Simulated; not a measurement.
The parent structure is TaSi₂ (space group P6_222, No. 180; a = 4.803 Å, c = 6.603 Å).

Structures relaxed with DFT with PBE, PAW potentials and a 420 eV plane-wave cutoff, no spin-orbit coupling.

Base:

Simulated powder pattern, Mo Kα, λ = 0.71073 Å (kinematic, ideal powder, no thermal factors, no anomalous dispersion; the 8 strongest lines at most, above 2 %, up to 2θ = 40°):

| 2θ (°) | I/Imax (%) | hkl |
|---|---|---|
| 11.59 | 100 | (101) |
| 15.80 | 48 | (102) |
| 18.12 | 81 | (111) |
| 18.58 | 29 | (003) |
| 19.68 | 31 | (200) |
| 21.09 | 54 | (112) |
| 26.87 | 23 | (211) |
| 27.19 | 26 | (203) |

Perturbation: every lattice vector is stretched by 4.72 %; the atoms relax in the strained cell.

After the change:

Simulated powder pattern, Mo Kα, λ = 0.71073 Å (kinematic, ideal powder, no thermal factors, no anomalous dispersion; the 8 strongest lines at most, above 2 %, up to 2θ = 40°):

| 2θ (°) | I/Imax (%) | hkl |
|---|---|---|
| 11.07 | 100 | (101) |
| 15.08 | 49 | (102) |
| 17.30 | 83 | (111) |
| 17.74 | 29 | (003) |
| 18.78 | 32 | (200) |
| 20.13 | 56 | (112) |
| 25.64 | 24 | (211) |
| 25.94 | 27 | (203) |

The indices refer to the base's conventional cell; one index is shown for lines that coincide.

Stability against distortions was not tested. All final runs are without spin polarisation. An odd electron count without spin: TaSi2.
